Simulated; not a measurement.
## CdSe: band gap against strain

CdSe (zinc blende, F-43m, 29.739 Å³/atom at rest) under an equal strain ε in the (001) plane with the normal axis free, as in a coherent film. PBE in a plane-wave DFT program (PAW, default set), 420 eV, 9×9×9 Γ-centred mesh, Fermi-Dirac smearing 0.05 eV; ions are relaxed within the symmetry of each cell. Gaps are the smallest over the k-mesh and a band path, without spin-orbit coupling; in all rows the valence edge lies at Γ and the conduction edge at Γ.

Here s stands for strain and Eg for gap.

| strain (%) | gap (eV) |
|---|---|
| -3.00 | ? |
| -1.50 | 0.475 |
| -1.00 | 0.482 |
| -0.50 | 0.489 |
| 0.00 | 0.494 |

The 4 complete rows are fitted with a straight line, Eg against s. Means: s -0.75000, Eg 0.4850. About the means, the sum of products is 0.016000 and the sum of squares of s is 1.2500; the slope is their ratio. Least squares gives Eg = 0.4946 + 0.01280·s. Residuals (row less fit): -0.0004, 0.0002, 0.0008, -0.0006; standard error 0.0008 (degrees of freedom: 2). Over these rows the gap moves by 1.3 ± 0.07 eV per unit strain.

Q: Predict the withheld Eg at s = -3.00 from the fit, and compare with the calculation.

A: Eg = 0.4946 + 0.01280 × (-3.0) = 0.4562 eV. The calculation gives 0.446 eV, 0.0102 eV below the prediction (21.3 % of the range of Eg in the table). The row lies outside the fitted rows, so this is an extrapolation. From the scatter of the fitted rows alone, a prediction at this place has a standard error of 0.0018 eV, so the miss is 5.7 times that.

One order more, fitted to all 7 runs of the series, follows each within 0.001, so the miss is the next term of a smooth law. CdSe stands in this structure, whereas wurtzite is the usual form. Spin-orbit coupling is left out, which can shift this property for CdSe. Rows are the converged runs of the series near zero and its far end; series whose fitted rows scatter by over a few per cent of the range, as at a crossing or softening among them, aren't shown in this form. Most that stay on the fit to the last digits aren't either.
